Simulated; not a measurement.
## Competing hops of Al vacancy in AlRu (Pm-3m), neutral cell

Defect: Al vacancy in AlRu (Pm-3m), neutral cell. Method: PBE, PAW (plane waves to 420 eV).

Cell of 54 host sites held at the relaxed PBE lattice; a 2×2×2 k-point mesh shifted by half a step; Fermi-Dirac width 0.10 eV, spin-restricted; finite-size errors left in. Static, classical nuclei. Forms of the defect that were not tried may lie lower.

Barriers: single points on a 3×3×3 k-point mesh shifted by half a step at the bands' geometries (they differ from the bands' own by up to 0.16 eV, and are uncertain by about as much).

```json
[
 {"Route": "Ru moves across to the other sublattice, leaving an antisite beside a new vacancy", "Start site over the lowest site run (eV)": "0.70", "Hop (Å)": "2.30", "Forward barrier (eV)": "0.70", "Backward barrier (eV)": "1.39", "Neighbours at the start": "3 Al at 2.59, 3 Al at 2.62, Al at 2.63; 3 Ru at 2.94, 3 Ru at 3.04 Å", "Neighbours at the saddle": "3 Al at 2.61, 3 Al at 3.17; 3 Ru at 2.50 Å", "Saddle order": "not checked, on a symmetry element", "Forward, on the band's own sampling (eV)": "0.86"},
 {"Route": "a nearby Al atom hops onto the vacant site", "Start site over the lowest site run (eV)": "0.70", "Hop (Å)": "3.02", "Forward barrier (eV)": "2.17", "Backward barrier (eV)": "2.17", "Neighbours at the start": "4 Al at 3.00, Al at 3.00; 4 Ru at 2.59, 4 Ru at 2.60 Å", "Neighbours at the saddle": "4 Ru at 2.35 Å", "Saddle order": "not checked, on a symmetry element", "Forward, on the band's own sampling (eV)": "2.24"}
]
```

Paths come from climbing-image nudged elastic band runs. Of the routes that converged and passed our checks, the lowest saddle point lies 1.39 eV above the lowest of the sites run (Ru moves across to the other sublattice, leaving an antisite beside a new vacancy); other sites, such as split forms, and other routes may lie lower. A band can be held on a symmetry element, so unchecked saddle points there may be too high.

The whole set of runs took about 3 core-hours (a rough figure).
